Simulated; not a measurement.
Starting geometry of a relaxation of a model of amorphous Al30O48H6, as a machine-learned potential (CHGNet) and a short ab initio anneal left it, thermal displacements included (the thermostat lags, so the frame can be far hotter than the set 300 K). It is a model cell: composition and starting density were chosen by hand, and all elements were melted together.

```yaml
crystal:
  lattice:
    - [9.62047, 0.00000, 0.00000]
    - [0.00000, 9.62047, 0.00000]
    - [0.00000, 0.00000, 9.62047]
  atoms:
    - { symbol: Al, position: [0.94986, 0.31334, 0.20027] }
    - { symbol: Al, position: [0.73038, 0.27652, 0.48277] }
    - { symbol: Al, position: [0.01089, 0.17615, 0.63032] }
    - { symbol: Al, position: [0.00574, 0.85038, 0.53263] }
    - { symbol: Al, position: [0.36335, 0.63456, 0.71310] }
    - { symbol: Al, position: [0.34995, 0.74056, 0.43034] }
    - { symbol: Al, position: [0.63982, 0.42629, 0.77793] }
    - { symbol: Al, position: [0.10146, 0.09847, 0.91588] }
    - { symbol: Al, position: [0.21234, 0.07073, 0.19005] }
    - { symbol: Al, position: [0.40168, 0.50498, 0.21225] }
    - { symbol: Al, position: [0.70251, 0.96363, 0.06367] }
    - { symbol: Al, position: [0.60535, 0.65512, 0.93892] }
    - { symbol: Al, position: [0.47299, 0.23559, 0.28451] }
    - { symbol: Al, position: [0.73729, 0.77696, 0.39468] }
    - { symbol: Al, position: [0.86040, 0.43792, 0.91595] }
    - { symbol: Al, position: [0.75863, 0.12968, 0.78124] }
    - { symbol: Al, position: [0.96451, 0.86616, 0.17585] }
    - { symbol: Al, position: [0.25017, 0.93555, 0.67441] }
    - { symbol: Al, position: [0.16188, 0.32694, 0.36745] }
    - { symbol: Al, position: [0.58823, 0.54752, 0.50258] }
    - { symbol: Al, position: [0.51421, 0.02673, 0.53905] }
    - { symbol: Al, position: [0.19453, 0.72251, 0.13023] }
    - { symbol: Al, position: [0.96581, 0.86976, 0.88867] }
    - { symbol: Al, position: [0.86104, 0.64605, 0.66096] }
    - { symbol: Al, position: [0.47118, 0.17802, 0.98586] }
    - { symbol: Al, position: [0.70660, 0.46840, 0.21812] }
    - { symbol: Al, position: [0.46633, 0.91441, 0.22545] }
    - { symbol: Al, position: [0.54720, 0.91708, 0.78162] }
    - { symbol: Al, position: [0.97606, 0.59762, 0.34859] }
    - { symbol: Al, position: [0.11713, 0.39270, 0.72169] }
    - { symbol: O, position: [0.02402, 0.27054, 0.03198] }
    - { symbol: O, position: [0.73922, 0.57211, 0.85549] }
    - { symbol: O, position: [0.83546, 0.42642, 0.09779] }
    - { symbol: O, position: [0.89409, 0.03752, 0.85426] }
    - { symbol: O, position: [0.81673, 0.33572, 0.33147] }
    - { symbol: O, position: [0.20160, 0.80217, 0.53912] }
    - { symbol: O, position: [0.54383, 0.03430, 0.12927] }
    - { symbol: O, position: [0.28813, 0.54799, 0.05265] }
    - { symbol: O, position: [0.49694, 0.86407, 0.42838] }
    - { symbol: O, position: [0.09039, 0.03378, 0.55157] }
    - { symbol: O, position: [0.60045, 0.16241, 0.42864] }
    - { symbol: O, position: [0.65463, 0.41139, 0.59412] }
    - { symbol: O, position: [0.59038, 0.59274, 0.12002] }
    - { symbol: O, position: [0.38600, 0.05542, 0.66500] }
    - { symbol: O, position: [0.65560, 0.97315, 0.65462] }
    - { symbol: O, position: [0.91545, 0.89044, 0.36673] }
    - { symbol: O, position: [0.41094, 0.59476, 0.52795] }
    - { symbol: O, position: [0.73831, 0.31056, 0.86004] }
    - { symbol: O, position: [0.50649, 0.57937, 0.80192] }
    - { symbol: O, position: [0.60747, 0.82962, 0.92226] }
    - { symbol: O, position: [0.98368, 0.64857, 0.51584] }
    - { symbol: O, position: [0.39725, 0.81960, 0.73281] }
    - { symbol: O, position: [0.59825, 0.07053, 0.89334] }
    - { symbol: O, position: [0.08590, 0.99430, 0.08551] }
    - { symbol: O, position: [0.36578, 0.07334, 0.31696] }
    - { symbol: O, position: [0.05215, 0.71520, 0.96927] }
    - { symbol: O, position: [0.16035, 0.93412, 0.84105] }
    - { symbol: O, position: [0.93711, 0.48007, 0.75067] }
    - { symbol: O, position: [0.05079, 0.45380, 0.27882] }
    - { symbol: O, position: [0.50090, 0.31970, 0.12189] }
    - { symbol: O, position: [0.29876, 0.62165, 0.29691] }
    - { symbol: O, position: [0.77674, 0.60989, 0.32015] }
    - { symbol: O, position: [0.85648, 0.84429, 0.03596] }
    - { symbol: O, position: [0.82208, 0.06832, 0.16362] }
    - { symbol: O, position: [0.56522, 0.46436, 0.34796] }
    - { symbol: O, position: [0.69129, 0.70261, 0.54637] }
    - { symbol: O, position: [0.09652, 0.33444, 0.54727] }
    - { symbol: O, position: [0.93174, 0.79647, 0.70744] }
    - { symbol: O, position: [0.82559, 0.18842, 0.62233] }
    - { symbol: O, position: [0.63992, 0.81942, 0.22493] }
    - { symbol: O, position: [0.32855, 0.34577, 0.30706] }
    - { symbol: O, position: [0.31059, 0.85238, 0.15748] }
    - { symbol: O, position: [0.05033, 0.72525, 0.24911] }
    - { symbol: O, position: [0.29886, 0.14671, 0.02106] }
    - { symbol: O, position: [0.07844, 0.18192, 0.27510] }
    - { symbol: O, position: [0.20508, 0.53735, 0.77767] }
    - { symbol: O, position: [0.48433, 0.29579, 0.79422] }
    - { symbol: O, position: [0.08312, 0.22497, 0.78476] }
    - { symbol: H, position: [0.44465, 0.25635, 0.71684] }
    - { symbol: H, position: [0.10258, 0.33197, 0.03729] }
    - { symbol: H, position: [0.29823, 0.53476, 0.95298] }
    - { symbol: H, position: [0.10958, 0.66473, 0.90490] }
    - { symbol: H, position: [0.63105, 0.72542, 0.17076] }
    - { symbol: H, position: [0.76078, 0.10116, 0.24174] }
```

Level of theory: PBE, scalar-relativistic without spin-orbit coupling (plane waves to 420 eV, PAW). Sampling: the zone centre alone; Fermi-Dirac width 0.02 eV; no spin polarisation. The cell may change its volume, not its shape.

Neighbours within Al-Al 2.66 Å, Al-O 2.30 Å, Al-H 1.82 Å, O-O 1.58 Å, O-H 1.24 Å, H-H 0.90 Å count as bonded. Two cations that share two anions don't count as bonded, nor two that share one unless they lie closer than Al-Al 2.59 Å.

What does the relaxation do?

The energy falls by 152 meV/atom in 14 steps, and the largest force component goes from 4.82 to 0.025 eV/Å. Self-consistency was reached. The volume changes by +0.5 %, to 894.6 Å³ (the energy change holds a step of up to some meV/atom where a fresh plane-wave basis is taken at the new cell). Stress components of up to 1.7 GPa stay. Mean coordination at one set of cut-offs (metal atoms count anions alone where O, N, F or Cl are present): Al 4.53 to 4.63, O 2.96 to 3.02, H 1.00 to 1.00.

Which 12 atoms move most, and how (Å, apart from the cell's own change and a common shift)?


```tsv
atom	dx	dy	dz
H79	-0.36	-0.46	0.48
Al7	-0.50	-0.40	-0.01
O77	-0.35	-0.17	0.37
O62	0.33	0.09	-0.36
Al17	-0.24	0.38	0.14
O61	0.31	0.33	-0.10
O39	-0.40	0.20	0.08
O56	0.45	0.06	0.00
O32	0.38	0.16	-0.06
O78	0.33	0.04	-0.21
O46	-0.31	-0.08	0.21
O31	0.03	0.23	-0.30
```
